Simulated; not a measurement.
Data:

```
Rh
1.0
    2.66899     0.00000     0.00000
    0.00000     2.66899     0.00000
    1.33450    -1.33450     1.94171
Rh
1
Cartesian
  0.00000   0.00000   0.00000
```

No spin polarisation.

Calculations: PBE (plane waves to 420 eV, PAW, no spin-orbit coupling). Settings: 29×29×29 k-points, 0.1 eV Fermi–Dirac smearing.

**Question.** Predict the in-plane stress and band gap.

**Answer.** 
- Mean in-plane stress (compression positive) = +6.9 GPa
- Band gap = zero

The cells carry an imposed strain or load. No phonon test of stability was made. The final runs are not spin-polarised. The cell was made from Rh in the fcc (Cu type) structure (space group Fm-3m, No. 225) by this change: biaxial strain −1.50 %, plane normal [001], relaxed out of plane.

The program is an electronic-structure code.
